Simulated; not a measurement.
A calculation on rock-salt LaN returned lattice constant a 5.252 Å, bulk modulus 131 GPa.

### Question
Which level of theory produced these numbers?
A) HSE06
B) PBE0
C) PBE
D) PBEsol

### Answer
D, PBEsol

The others give: PBE0 5.289 Å, 136 GPa; PBE 5.311 Å, 121 GPa; HSE06 5.287 Å, 135 GPa.

Unless a cell is named, each level is at its own relaxed cell (HSE06 18.48, PBE 18.73, PBE0 18.50, PBEsol 18.11 Å³/atom).

The program's density-functional and Hartree–Fock values are scalar-relativistic unless marked +SOC, with PAW data made under PBE.
